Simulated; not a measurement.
Results of r²SCAN (PAW) for ZrMo2 (Fd-3m, No. 227).

Run with plane-wave cutoff 560 eV, 12×12×12 k mesh, Fermi–Dirac smearing 0.05 eV, no spin polarisation, scalar-relativistic PAW data made under PBE.

Computed at the level's own relaxed cell.

Estimate the lattice constant a and bulk modulus that the calculation returns.


- lattice constant a = 7.594 Å
- bulk modulus = 197 GPa

The run finds no gap.

Note: the relaxation could not lower the start's symmetry, so the cell can be a saddle point above a distorted one; the bulk modulus is −V dP/dV from two relaxed cells at ±2 % in volume.

Computed values are for the static lattice.

Cost on a shared machine: very roughly 4 core-minutes.

The program is a first-principles code.
